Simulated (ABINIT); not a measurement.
A user runs ABINIT on Sc2Si2O7 (C2/m, 11 atoms in the cell) and asks whether the run is sound. The aim is a self-consistent single point with DFT, PBEsol, plane waves, norm-conserving pseudopotentials (PseudoDojo nc-sr-04 PBEsol standard).

Cell that was meant: a = 5.3504 Å, b = 5.3504 Å, c = 4.6820 Å, α = 97.72°, β = 97.72°, γ = 105.15°.

Part of the input:

```
# Sc2Si2O7, PseudoDojo nc-sr-04 PBEsol standard
pp_dirpath "./"
pseudos "O.upf, Sc.upf, Si.upf"
acell 5.3503507595 5.3503507595 4.6820001411
rprim
         0.6077171659   -0.7941535408    0.0000000000
         0.6077171659    0.7941535408   -0.0000000000
```

The program printed (abridged):

```
 Symmetries : space group Cm (#  8); Bravais mC (1-face-center monocl.)

 -outvars: echo values of preprocessed input variables --------
   [... lines left out ...]
         ecut(hartree)=     42.000   => boxcut(ratio)=   2.05030

12 -116133 2 -1 936                           pspcod,pspxc,lmax,lloc,mmax
     nproj     2     2     1

12 -116133 2 -1 1642                          pspcod,pspxc,lmax,lloc,mmax
     nproj     2     2     2

12 -116133 2 -1 1510                          pspcod,pspxc,lmax,lloc,mmax
     nproj     2     2     2

   6.22891572E+03                                ecore*ucvol(ha*bohr**3)

_setup2: Arith. and geom. avg. npw (full set) are    1640.583    1640.560
--- !BeginCycle
solver: {iscf: 7, nstep: 80, nline: 4, wfoptalg: 0, }
tolerances: {tolvrs: 1.00E-12, }
...

     iter   Etot(hartree)      deltaE(h)  residm     vres2
 ETOT  1  -51.779353163420    -5.178E+01 3.585E-01 9.734E+04
 ETOT  2  -33.873918078236     1.791E+01 4.754E-01 1.866E+05
 ETOT  3  -74.631374411174    -4.076E+01 6.232E-01 1.521E+03
 ETOT  4  -76.145639462604    -1.514E+00 1.767E-01 1.758E+02
 ETOT  5  -76.221207017007    -7.557E-02 3.552E-02 3.374E+01
   [... 6 lines left out ...]
 ETOT 12  -76.229822147935    -3.226E-10 4.628E-04 2.261E-08
 ETOT 13  -76.229822147943    -8.072E-12 2.815E-04 1.833E-09
 ETOT 14  -76.229822147944    -9.948E-13 1.227E-04 6.409E-11
 ETOT 15  -76.229822147946    -1.904E-12 7.501E-05 9.655E-13
 At SCF step   15       vres2   =  9.66E-13 < tolvrs=  1.00E-12 =>converged.

 Cartesian components of stress tensor (hartree/bohr^3)
  sigma(1 1)= -2.73173209E-01  sigma(3 2)=  0.00000000E+00
  sigma(2 2)= -6.54552391E-01  sigma(3 1)=  2.82444056E-01
  sigma(3 3)= -1.61301316E+00  sigma(2 1)=  0.00000000E+00

 ----iterations are completed or convergence reached----

 reduced coordinates (array xred) for   11 atoms
       0.147776583584      0.743418260645      0.403834474581
       1.146307872156      1.741949549217      1.485891658228
       1.741949549217      1.146307872156      1.485891658228
       0.743418260645      0.147776583584      0.403834474581
      -0.000000000003     -0.000000000003      0.944863066404
   [... lines left out ...]
 Fermi (or HOMO) energy (hartree) =   1.97741   Average Vxc (hartree)=  -0.85135
 Fermi (or HOMO) energy (eV) =  53.80811   Average Vxc (eV)= -23.16648
total_energy        : -7.62298221479458E+01
   [... lines left out ...]
total_energy_eV     : -2.07431895204728E+03
band_energy         :  4.51637973146665E+01
...

-Cartesian components of stress tensor (GPa)         [Pressure=  2.4917E+04 GPa]
- sigma(1 1)= -8.03703193E+03  sigma(3 2)=  0.00000000E+00
- sigma(2 2)= -1.92575930E+04  sigma(3 1)=  8.30978964E+03
- sigma(3 3)= -4.74564776E+04  sigma(2 1)=  0.00000000E+00

 Calculation completed.
```

Q: Is anything amiss in this input, and did it matter?

A: The run is not sound. The fault is this: cell in Angstrom typed without its unit, so read as bohr. Bohr and ångström differ by a factor of 1.89; the cell that the program reads is too small by that factor in every length. The atomic positions were given as Cartesian coordinates in ångström and did not shrink with the cell, so the arrangement of the atoms changes too, and the program finds Cm instead of C2/m. To fix it, give the lengths in the unit that the key or card expects. The run converged in 15 iterations without an error; against the sound input the free energy goes up by 359 eV/atom, the pressure goes from 0.10 to 24920 GPa, the largest force goes from 0.455 to 10850 eV/Å and the gap on the mesh goes from 4.389 to 0.656 eV.

The sound input it was made from differs as follows (other fixes are possible):
```diff
-acell 5.3503507595 5.3503507595 4.6820001411
+acell 5.3503507595 5.3503507595 4.6820001411 Angstrom
```

With that input, the run converged in 19 iterations: free energy E − TS -6020.63 eV; top of the valence band (on the code's own zero) 3.34 eV; gap on the k-point mesh 4.39 eV; pressure 0.10 GPa; largest force (vector length) 0.455 eV/Å (DFT, PBEsol, plane waves, norm-conserving pseudopotentials (PseudoDojo nc-sr-04 PBEsol standard)).

On the sound input: the starting cell comes from a database of published, mostly measured structures (it also holds non-ambient and calculated ones), without a prior relaxation at this level.
